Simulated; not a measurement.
A structure of BN 3C slid on a shuffle plane off equilibrium:

```xyz
12
Lattice="2.5631 0.0000 0.0000 -1.2815 2.2197 0.0000 0.0000 2.2197 12.5563" Properties=species:S:1:pos:R:3 pbc="T T T"
B      0.0000     0.0000     0.0000
N      0.0000     0.0000     1.5695
B      0.0000     1.4798     2.0927
N      0.0000     1.4798     3.6623
B      0.0000     2.9596     4.1854
N      0.0000     2.9596     5.7550
B      0.0000     0.0000     6.2782
N      0.0000     0.0000     7.8477
B      0.0000     1.4798     8.3709
N      0.0000     1.4798     9.9404
B      0.0000     2.9596    10.4636
N      0.0000     5.1792    12.0331
```

All values below come from PBE (plane waves to 420 eV, PAW). Scalar-relativistic, without spin–orbit coupling. Its k-point mesh 9×9×2, Fermi–Dirac width 0.01 eV.

### Question
What forces act on the atoms (eV/Å, in the order given)?

### Answer
```
atom     Fx      Fy      Fz
----  -----  ------  ------
B1    0.000  -0.742   0.217
N2    0.000  -0.007   0.368
B3    0.000  -0.004  -0.155
N4    0.000   0.000   0.176
B5    0.000   0.001  -0.169
N6    0.000   0.004   0.172
B7    0.000   0.008  -0.175
N8    0.000   0.010   0.164
B9    0.000   0.316  -0.432
N10   0.000   1.305  -1.111
B11   0.000  -0.245  -1.137
N12   0.000  -0.646   2.082
```
